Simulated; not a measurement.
```xyz
16
Lattice="7.2681 0.0000 0.0000 0.0000 6.8289 0.0000 0.0000 0.0000 8.7885" Properties=species:S:1:pos:R:3 pbc="T T T"
Cd    -0.0546     0.0348     0.0366
S      0.0355     2.5901     0.0078
Cd     4.9000     3.4492     0.0366
S      4.8099     6.0045     0.0078
Cd     3.5794     0.0348     2.0821
S      3.6695     2.5901     2.1109
Cd     1.2660     3.4492     2.0821
S      1.1758     6.0045     2.1109
Cd     0.0381    -0.0738     4.2787
Se     0.0834     2.5843     4.3144
Cd     4.8073     3.3406     4.2787
Se     4.7620     5.9987     4.3144
Cd     3.6721    -0.0738     6.6286
Se     3.7174     2.5843     6.5929
Cd     1.1733     3.3406     6.6286
Se     1.1279     5.9987     6.5929
```

All values below come from PBE (plane waves to 420 eV, PAW). Scalar-relativistic, without spin–orbit coupling; PBE gaps are too small against experiment. Its k-point mesh 4×4×3, Fermi–Dirac width 0.01 eV.

Q: This cell holds two materials in layers. Name them, and give its gap.

A: A (11-20) superlattice of 2 layers of CdS and 2 of CdSe (both in the wurtzite type), in-plane lattice that of CdS; the cell holds Cd8S4Se4.
The strain of bulk CdSe held on this lattice, in plane and along the normal comes out as -4.25 and -4.55 %, then +5.16 %. The PBE gap of the superlattice over the mesh and listed points off it comes out as 0.81 eV.
